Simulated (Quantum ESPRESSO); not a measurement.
**Short convergence ladders for Ni3Fe (P4mm, 4 atoms in the cell)**

```
CELL_PARAMETERS angstrom
      3.53935     0.00000     0.00000
      0.00000     3.53935     0.00000
      0.00000     0.00000     3.53935
ATOMIC_POSITIONS crystal
  Fe 0.00000 0.00000 0.01413
  Ni 0.00000 0.50000 0.50000
  Ni 0.50000 0.00000 0.50000
  Ni 0.50000 0.50000 0.00000
```
Moments meant for the start (each program seeds them in its own way; μB, in the order of the atoms Fe Ni Ni Ni): 3.0 0.5 0.5 0.5.

Base method: PBE, PSlibrary PAW (PBE) pseudopotentials (plane waves; Quantum ESPRESSO).

Base settings: ecutwfc = 55 Ry; ecutrho = 330 Ry; occupations = smearing; smearing = gaussian; degauss = 0.0073499 Ry; nspin = 2; potentials = {Fe: Fe.pbe-n-kjpaw_psl.1.0.0.UPF, Ni: Ni.pbe-n-kjpaw_psl.1.0.0.UPF}; K_POINTS = automatic 3 3 3 0 0 0; conv_thr = 1e-10 Ry; mixing_beta = 0.3.

The count of work is k-points × plane waves × bands × iterations; it is no time. Core times come from one kind of shared machine, to one figure; runs under 30 s give none.

**The plane-wave cutoff**

Moved along: ecutrho.

The second cell is the first with its lattice scaled by 0.98.

The mesh stays at the base's, so the ladder's end is converged at best in this setting alone.

Only quantities that move along the ladder and can be compared are tabulated.

```csv
ecutwfc,free energy less the last step's (meV/atom),energy of the compressed cell less the first (meV/atom),pressure (GPa),largest difference of a force vector from the last step's (eV/Å),count of work / last,core time / last (rough)
19 Ry,9707.03,-1061.03,-583.21,0.096,0.070,0.4
25 Ry,1019.68,59.02,-98.59,0.017,0.12,0.8
30 Ry,136.99,26.44,-13.70,0.009,0.22,0.6
55 Ry,5.89,30.04,0.28,0.000,0.49,0.7
82 Ry,0.00,29.92,0.46,0.000,1.0,1
```

Coarsest ecutwfc that holds the free energy within 5 meV/atom: not settled: the last two steps still differ by 5.9 meV/atom, over half the tolerance, so the ladder does not show it.

Coarsest ecutwfc that holds the pressure within 0.5 GPa of the last step, with all finer ones: 55 Ry; the step before is off by 14 GPa.

Coarsest ecutwfc that holds the energy of the compressed cell less the first within 1 meV/atom of the last step, with all finer ones: 55 Ry; the step before is off by 3.5 meV/atom.

At the lowest cutoff the pressure lies 584 GPa under the last step's, the usual sign of Pulay stress in an incomplete plane-wave basis.

**The density cutoff**

The second cell is the first with its lattice scaled by 0.98.

The mesh stays at the base's, so the ladder's end is converged at best in this setting alone.

Only quantities that move along the ladder and can be compared are tabulated.

| ecutrho | free energy less the last step's (meV/atom) | energy of the compressed cell less the first (meV/atom) | pressure (GPa) | largest difference of a force vector from the last step's (eV/Å) | core time / last (rough) |
|---|---|---|---|---|---|
| 110 Ry | -5.95 | 30.80 | 0.79 | 0.016 | 1 |
| 220 Ry | -0.04 | 30.04 | 0.29 | 0.000 | 0.7 |
| 330 Ry | -0.02 | 30.04 | 0.28 | 0.000 | 0.8 |
| 550 Ry | 0.00 | 30.04 | 0.27 | 0.000 | 1 |

Coarsest ecutrho that holds the energy of the compressed cell less the first within 0.5 meV/atom of the last step, with all finer ones: 220 Ry; the step before is off by 0.77 meV/atom.

Coarsest ecutrho that holds the pressure within 0.2 GPa of the last step, with all finer ones: 220 Ry; the step before is off by 0.52 GPa.

Coarsest ecutrho that holds the forces within 0.01 eV/Å of the last step, with all finer ones: 220 Ry; the step before is off by 0.016 eV/Å.

The energy difference between the two cells stays within 1 meV/atom of the last step's from 110 Ry on, the total only from 220 Ry on: much of the error is common to both cells and cancels.

On the base run: the starting cell has typed, rounded lattice constants, without a prior relaxation at this level. Its lattice was rescaled by up to half a per cent. One atom was moved a little off its site on purpose. The magnetic order is the one reached from the typed start; others were not searched systematically. Without a gap this mesh is coarse (it stands for a supercell whose shortest vector is 11 Å).
